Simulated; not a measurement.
Band offset of GaAs/InP (110) on GaAs by the potential line-up, from a (110) superlattice of 7 layers of GaAs and 7 of InP (both in the zinc blende type), in-plane lattice that of GaAs; the cell holds Ga7As7In7P7; the substrate's cell, relaxed on its own mesh, departs from cubic by 0.1 %. Offsets are the edge of InP less that of GaAs.

Values marked by level come from PBE (plane waves to 420 eV, PAW); HSE06 (plane waves to 420 eV, PAW). Geometries and values that name no level are of the first. Scalar-relativistic, without spin–orbit coupling; PBE gaps are too small against experiment. Its k-point mesh 8×6×1, Fermi–Dirac width 0.01 eV. HSE06 ran on meshes of its own (5×4×5); its edges and gaps are taken over the mesh and over extra points off it, mostly where PBE has its edges.

```
quantity (eV)                                         GaAs    InP
---------------------------------------------------  -----  -----
valence edge over the bulk's mean potential (HSE06)  1.198  3.377
conduction edge over the same (HSE06)                2.193  4.599
```

In the superlattice the mean electrostatic potential energy in InP lies -2.278 eV against that in GaAs (PBE).

**Question.** Work out the offsets and the type of alignment.

**Answer.** Valence: 3.377 − (1.198) + (-2.278) = -0.10 eV. Conduction: 4.599 − (2.193) + (-2.278) = +0.13 eV. The junction is type I (straddling).
